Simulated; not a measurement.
BeSe under load (space group F-43m), PBEsol with spin-orbit coupling, rigid bands. Condition of this run: hydrostatic pressure -2 GPa (the target of the relaxation). Band gap 2.38 eV, N_c = 1.93e19 cm⁻³ and N_v = 2.30e19 cm⁻³ at 300 K, conductivity masses of 0.356 mₑ (electrons) and 0.580 mₑ (holes). Take k_BT = 0.02585 eV.

**Question.** Find the intrinsic carrier density and the intrinsic Fermi level.

**Answer.** n_i = √(N_c N_v) exp(−E_g/2k_BT) = 2.11e19 × exp(−46.03) = 2.2e-1 cm⁻³. The level lies (k_BT/2) ln(N_v/N_c) = 2 meV from mid-gap (positive towards the conduction band). Each 0.1 eV added to the gap lowers n_i by a factor of 6.9.

**Question.** What built-in voltage has an abrupt junction with N_A = 1e17 and N_D = 1e17 cm⁻³, all dopants ionised?

**Answer.** V_bi = E_g/e − (k_BT/e) ln(N_c N_v/(N_A N_D)) = 2.38 − 0.02585 × 10.70 = 2.10 V, for the computed gap.

**Question.** A film of it is 3 nm thick. Estimate the confinement energies in an infinite well.

**Answer.** ħ²π²/(2m t²) = 0.376 eV·nm²/(m/mₑ × t²) gives 117 meV for electrons and 72.0 meV for holes, so the gap would widen to about 2.57 eV. Finite barriers and nonparabolic bands lower this, and with several valleys or bands the heaviest mass along the normal sets the lowest level, not this average.

Rigid bands with the computed gap; masses take one relaxation time for all states.
